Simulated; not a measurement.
The reference is Ge in the diamond structure (space group Fd-3m, No. 227; a = 5.676 Å).

Perturbation: every Ge is replaced by Si, then cell and atoms are relaxed.

Levels (PAW): PBEsol (420 eV, no spin-orbit coupling); HSE06+SOC (420 eV, with spin-orbit coupling).

The geometry is relaxed with PBEsol.

| Item | Result |
|---|---|
| PBEsol band gap | 0.47 eV |
| PBEsol valence-band top at Γ | 0.00, 0.00, 0.00 eV |

### Question
What does HSE06+SOC give at this geometry for the band gap and valence-band top at Γ?

### Answer
The band gap increases by 0.648 eV, from 0.47 eV to 1.11 eV; the valence-band top at Γ (three highest Kramers pairs, from the VBM) goes from 0.00, 0.00, 0.00 eV to 0.00, 0.00, -0.05 eV. The threefold valence maximum splits by Δso ≈ 0.05 eV.

Single points use the geometry relaxed with PBEsol. HSE06 was sampled on its mesh, a few special points and the semilocal edge points, so its gap is an upper bound. Differences between runs with and without spin-orbit coupling are approximate. No phonon test of stability was made. A zero or small gap of Ge can be the functional's error rather than a property of the material.
